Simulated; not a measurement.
CrI3, response to strain

Base system: CrI3 in the BiI3 type structure (space group R-3, No. 148; ferromagnetic; layered, stacked along the Cartesian z axis).

```yaml
crystal:
  lattice:
    - [3.40909, 1.96824, 6.49258]
    - [-3.40909, 1.96824, 6.49258]
    - [0.00000, -3.93648, 6.49258]
  atoms:
    - { symbol: Cr, position: [0.33385, 0.33385, 0.33385] }
    - { symbol: Cr, position: [0.66615, 0.66615, 0.66615] }
    - { symbol: I, position: [0.07827, 0.73185, 0.42930] }
    - { symbol: I, position: [0.42930, 0.07827, 0.73185] }
    - { symbol: I, position: [0.73185, 0.42930, 0.07827] }
    - { symbol: I, position: [0.92173, 0.26815, 0.57070] }
    - { symbol: I, position: [0.57070, 0.92173, 0.26815] }
    - { symbol: I, position: [0.26815, 0.57070, 0.92173] }
```

Cartesian axes are those of the cell as printed.

Strains are applied to the cell and any free atomic positions relax; under biaxial strain the out-of-plane vector relaxes too.

All numbers come from PBE-D3(BJ) (plane waves to 420 eV, PAW, without spin-orbit coupling).

Notes on the quantities. energy relative to the base: free energy F; pressure: mean of the normal stresses, compression positive; gap character: band edges away from named points are points of the Γ-centred 6×6×6 k-mesh, so the true extrema can lie between mesh points.

```tsv
variant	gap character	energy relative to the base	largest site moment	pressure	width of the top valence band
base	indirect, k = (0.167, 0.167, -1/3) in the run's primitive reciprocal basis → T	0 meV/atom	2.92 μB	-0.1 kbar	0.73 eV
biaxial strain −0.62 %, plane normal [001], relaxed out of plane	indirect, k = (0.167, 0.167, -1/3) in the base's primitive reciprocal basis, up to symmetry (the same point as in the base) → T	+0.4 meV/atom	2.92 μB	2.4 kbar	0.73 eV
biaxial strain +2.88 %, plane normal [001], relaxed out of plane	indirect, Γ → T	+9.0 meV/atom	2.96 μB	-9.6 kbar	0.78 eV
isotropic strain −5.47 %	indirect, Γ → k = (1/3, -1/2, -1/3) in the run's primitive reciprocal basis	+69 meV/atom	2.82 μB	5.3 GPa	0.99 eV
isotropic strain +0.92 %	indirect, k = (0.167, 0.167, -1/3) in the run's primitive reciprocal basis → T	+1.4 meV/atom	2.94 μB	-0.5 GPa	0.71 eV
```

The magnetic state is the one reached from the starting moments; the real material's order can differ, and small cells can't hold many antiferromagnetic ones. With I present, leaving out spin-orbit coupling can change the band edges. Stability against distortions was not tested.

The program is a code for electronic structure.
